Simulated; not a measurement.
Cost and result by functional for the adsorption energy of N on the 1x1 (0001) surface of hexagonal WC (cut with top plane W), one in a 2x2 cell, started at the site 'over C at depth 1.4 Å', in the program (plane waves, PAW). Single points on the PBE structure, on one kind of machine; costs are rough ratios of the slab run's core time (references not counted) to the cheapest single point. r2SCAN's cost holds its higher cutoff (500 against 420 eV). Differences are taken against r2SCAN for comparison alone: no measured value is at hand, so the table doesn't rank accuracy.

Host crystal: hexagonal WC, a metal or without a clear band gap (PBE).

Slab: 29 atoms, 8.4 Å thick at the start under the adsorbate (thin: gaps and levels are the slab's own); k 6x6x1, smearing 0.1 eV, dipole-corrected; 12 atoms held, the rest relaxed; held to the start's symmetry, so lower structures may exist; no spin, no spin-orbit, no U, no dispersion correction. At the end it is bonded to 3 W. In PBE it is, or lies within 0.03 eV of, the lowest of the starts that converged. These notes are the PBE run's. Adsorption energies are against ½ N2(g). A negative adsorption energy means that the adsorbate is more stable on the surface than in its reference.

| functional | relative cost | adsorption energy (eV) | less r2SCAN (eV) |
|---|---|---|---|
| RPBE | 1 | -1.66 | 0.46 |
| r2SCAN | 2 | -2.12 | 0.00 |
| PBE (the relaxed run's value) | – | -1.94 | 0.18 |

The values span 0.46 eV, while the single points' costs differ by a factor of roughly 2. Differences are of unrounded values.

The program is a code for electronic structure.
